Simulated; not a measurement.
Amorphous Si40O20, 60 atoms at 2.19 g/cm³, one PBE-relaxed geometry, zone centre. Methods: PBE, scalar-relativistic without spin-orbit coupling; HSE06, scalar-relativistic without spin-orbit coupling. Plane waves to 420 eV (r2SCAN 500 eV); exact exchange is cut at the cell's faces. The usual formal charges leave 120 electrons over, which Si–Si bonds can take up. The level spacing at the Fermi energy may still part defect states and needn't be the band gap. It changes with the k-mesh, so it is a value of this cell and mesh. The higher rungs were started with moments on some atoms, which died out.

It comes from a melt-quench run on a machine-learned potential (CHGNet), relaxed afterwards by DFT. O atoms were pushed apart under 1.9 Å during the dynamics, to hinder bonds among them. The hot cell started wider than the set density and was brought back towards it in steps. It is the lowest in DFT energy of 2 quenches. It is a model cell: composition and starting density were chosen by hand, and all elements were melted together. No dispersion term was used. A short ab initio anneal came between quench and relaxation. Its density started from a set value of 2.19 and ended at 2.19 g/cm³. Cooling (nominally 590 K/ps over its main leg) ran many orders faster than in experiment, which tends to leave more defects and strain. Values belong to this one cell and scatter from quench to quench. The volume was held where the preparation left it, at a PBE pressure of -1.3 GPa (tension). Stress components on the final sampling reach 2.1 GPa. On a 2×2×2 Γ-centred mesh force components of up to 0.36 eV/Å stay, since the relaxation ran on the zone centre alone.

The relaxation ran on the zone centre alone. At PBE the level spacing at the Fermi energy is 0.31 eV on a 2×2×2 Γ-centred mesh, and the spacing at the zone centre alone 0.46 eV.

Q: What zone-centre spacing does HSE06 give, roughly?

A: 0.82 eV (+0.36 eV against PBE).

The highest filled and the lowest empty state spread over these numbers of atoms (participation numbers): PBE: 14.3 and 27.5; HSE06: 11.8 and 25.9.
